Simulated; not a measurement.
Zinc-blende BN (R3m under the load), r2SCAN, rigid bands: Condition of this run: uniaxial stress along [111] of -45 GPa (compression positive) (the target of the relaxation). band gap 4.82 eV, N_c = 2.17e19 cm⁻³ and N_v = 4.94e19 cm⁻³ at 300 K, conductivity masses of 0.387 mₑ (electrons) and 0.686 mₑ (holes). Take k_BT = 0.02585 eV.

What thermal injection velocity √(2k_BT/πm) limits a ballistic channel?

8.65e6 cm/s for electrons and 6.50e6 cm/s for holes, a ratio of √(m_h/m_e) = 1.33, for dilute carriers.

A film of it is 2 nm thick. Estimate the confinement energies in an infinite well.

ħ²π²/(2m t²) = 0.376 eV·nm²/(m/mₑ × t²) gives 243 meV for electrons and 137 meV for holes, so the gap would widen to about 5.20 eV. Finite barriers and nonparabolic bands lower this, and with several valleys or bands the heaviest mass along the normal sets the lowest level, not this average.

Find the intrinsic carrier density and the intrinsic Fermi level.

n_i = √(N_c N_v) exp(−E_g/2k_BT) = 3.27e19 × exp(−93.22) = 1.1e-21 cm⁻³. The level lies (k_BT/2) ln(N_v/N_c) = 11 meV from mid-gap (positive towards the conduction band). Each 0.1 eV added to the gap lowers n_i by a factor of 6.9.

Rigid, parabolic bands with the computed gap; masses take one relaxation time for all states. Spin-orbit coupling is left out. Geometry: cell and atoms relaxed with PBEsol.
